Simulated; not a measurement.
```
CELL_PARAMETERS angstrom
     20.00000     0.00000     0.00000
      0.00000    19.00000     0.00000
      0.00000     0.00000    11.50425
ATOMIC_POSITIONS crystal
  Sn 0.36736 0.50000 0.33598
  Sn 0.36734 0.50000 0.58214
  Sn 0.43367 0.37907 0.66786
  Sn 0.43368 0.37908 0.91402
  Sn 0.43367 0.62093 0.66786
  Sn 0.43368 0.62092 0.91402
  Sn 0.50000 0.50000 0.00082
  Sn 0.50000 0.50000 0.24918
  Sn 0.56632 0.37908 0.33598
  Sn 0.56633 0.37907 0.58214
  Sn 0.56632 0.62092 0.33598
  Sn 0.56633 0.62093 0.58214
  Sn 0.63266 0.50000 0.66786
  Sn 0.63264 0.50000 0.91402
  H  0.32500 0.57313 0.28443
  H  0.32500 0.42687 0.28443
  H  0.28550 0.50000 0.63301
  H  0.39275 0.30446 0.61698
  H  0.35234 0.37703 0.96557
  H  0.47266 0.30390 0.96557
  H  0.39275 0.69554 0.61698
  H  0.35234 0.62297 0.96557
  H  0.47266 0.69610 0.96557
  H  0.64766 0.37703 0.28443
  H  0.52734 0.30390 0.28443
  H  0.60725 0.30446 0.63302
  H  0.64766 0.62297 0.28443
  H  0.52734 0.69610 0.28443
  H  0.60725 0.69554 0.63302
  H  0.71450 0.50000 0.61699
  H  0.67500 0.42687 0.96557
  H  0.67500 0.57313 0.96557
```

The numbers are results of PBE (plane waves to 420 eV, PAW), not measurements. Mesh 1×1×4. No spin polarisation. Periodic along z alone, with about 11 Å of vacuum beside it. An idealised model, cut from the bulk lattice. It keeps the symmetry and period of its start, so it need not be a minimum against all distortions. Values not marked SOC lack spin–orbit coupling.

Task: Tabulate the two highest filled and two lowest empty levels along the axis, from the valence top.

Result: 
```csv
k (2π/c),v2 (eV),v1 (eV),c1 (eV),c2 (eV)
0.000,-0.69,0.00,2.27,3.00
0.042,-0.68,-0.01,2.27,2.95
0.083,-0.66,-0.03,2.28,2.90
0.125,-0.63,-0.06,2.29,2.85
0.167,-0.60,-0.10,2.30,2.81
0.208,-0.58,-0.16,2.31,2.77
0.250,-0.55,-0.22,2.33,2.74
0.292,-0.53,-0.30,2.35,2.72
0.333,-0.52,-0.38,2.38,2.70
0.375,-0.50,-0.47,2.40,2.68
0.417,-0.49,-0.49,2.42,2.67
0.458,-0.48,-0.48,2.44,2.67
0.500,-0.48,-0.48,2.44,2.67
```
